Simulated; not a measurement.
# ZrSe2, element substitutions

Consider ZrSe$_{2}$ in the CdI2 type structure (space group P-3m1, No. 164; a = 3.735 Å, c = 6.032 Å; layered, stacked along the Cartesian z axis).

Each row replaces one element on all its sites; cell and atoms are relaxed.

Computed with PBE-D3(BJ), PAW, 420 eV (without spin-orbit coupling).

### Question
Only one of these has a band gap. Which?
A) Se → Pt
B) Se → O
C) Se → As

### Answer
B, Se → O. Computed: Se → Pt: zero; Se → As: zero; Se → O: 3.97 eV

With Pt present, leaving out spin-orbit coupling can change the band edges. Whether these cells are dynamically stable was not tested. As relaxed here, ZrPt2, ZrAs2 and ZrO2 are hypothetical phases, not in the database extracts checked. The final runs are not spin-polarised. ZrAs2 has a high density of states at the Fermi level and may be magnetic at this level. Gaps under 0.05 eV, about the width of the smearing, are given as zero. The zero or small gap of ZrSe2 can change with the level of theory.
